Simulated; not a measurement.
Ni3Sn4, response to strain

Base system: Ni3Sn4 (space group C2/m, No. 12; non-magnetic).

```
Ni3Sn4
1.0
    6.15365    -2.04983     0.00000
    6.15365     2.04983     0.00000
   -1.37363     0.00000     5.08993
Ni Sn
3 4
Direct
  0.00000   0.00000   0.00000
  0.78393   0.78393   0.66394
  0.21607   0.21607   0.33606
  0.57245   0.57245   0.31293
  0.42755   0.42755   0.68707
  0.82848   0.82848   0.18808
  0.17152   0.17152   0.81192
```

Cartesian axes are those of the cell as printed.

Strains are applied to the cell and any free atomic positions relax; under biaxial strain the out-of-plane vector relaxes too.

Level of theory: PBE/PAW, scalar-relativistic without spin-orbit coupling, earlier PAW set.

Notes on the quantities. pressure: mean of the normal stresses, compression positive.

```csv
case,pressure,shortest interatomic distance,space group
base,0.0 GPa,4.829 bohr,C2/m (No. 12)
"biaxial strain −1.14 %, plane normal [001], relaxed out of plane",1.3 GPa,4.798 bohr,C2/m (No. 12)
"biaxial strain −0.19 %, plane normal [001], relaxed out of plane",0.2 GPa,4.823 bohr,C2/m (No. 12)
"biaxial strain +3.03 %, plane normal [001], relaxed out of plane",-2.9 GPa,4.917 bohr,C2/m (No. 12)
"biaxial strain +4.04 %, plane normal [001], relaxed out of plane",-3.7 GPa,4.928 bohr,C2/m (No. 12)
isotropic strain −2.51 %,9.2 GPa,4.707 bohr,C2/m (No. 12)
uniaxial strain ε_zz = −4.18 %,4.9 GPa,4.787 bohr,C2/m (No. 12)
uniaxial strain ε_zz = +2.43 %,-2.2 GPa,4.849 bohr,C2/m (No. 12)
tensor shear ε_xy = +0.62 %,0.0 GPa,4.829 bohr,P-1 (No. 2)
```

Without a gap, meshes like the base's 11×11×8 leave anisotropic stresses uncertain by several tenths of a GPa, and small strain energies with them. Whether these cells are dynamically stable was not tested. Seeded moments were not kept for the base. All final runs are without spin polarisation.
